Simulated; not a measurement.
Base system: KCl in the rock salt structure (space group Fm-3m, No. 225).

KCl has the cubic space group Fm-3m (No. 225), the rock salt structure, Pearson symbol cF8. Cell: a = b = c = 6.292 Å, α = β = γ = 90.00°. Cl on 4a is surrounded by 6 K at 3.146 Å (octahedral). K on 4b sees 6 Cl at 3.146 Å (octahedral). (Neighbours: up to the widest gap in distance over summed covalent radii, below 1.35, at either atom; cation-cation and far metal-metal contacts left out.)
(The calculation used a cell of 2 atoms; values per cell refer to that cell.)

Level of theory: r2SCAN, PAW, 500 eV (spin-orbit coupling left out).

Before the change:

| Quantity | Result |
|---|---|
| Width of the top valence band | 0.48 eV |
| Valley order | Γ 5.83 eV; X along ⟨100⟩ 7.02 eV |

One thing is altered: a hydrostatic pressure of 3 GPa. The rock salt structure is kept, though real KCl takes the CsCl structure at this pressure.

Predict the new width of the top valence band.

The width of the top valence band rises by 0.06 eV to 0.54 eV.

What happens to the valley order?

The valley order (the lowest conduction-band minima on the path, energy above the VBM, named in the base's zone) goes from Γ 5.83 eV; X along ⟨100⟩ 7.02 eV to Γ 6.27 eV; X along ⟨100⟩ 6.88 eV.

Load acts through the strain it causes; cell and atoms are relaxed under it. Stability against distortions was not tested.
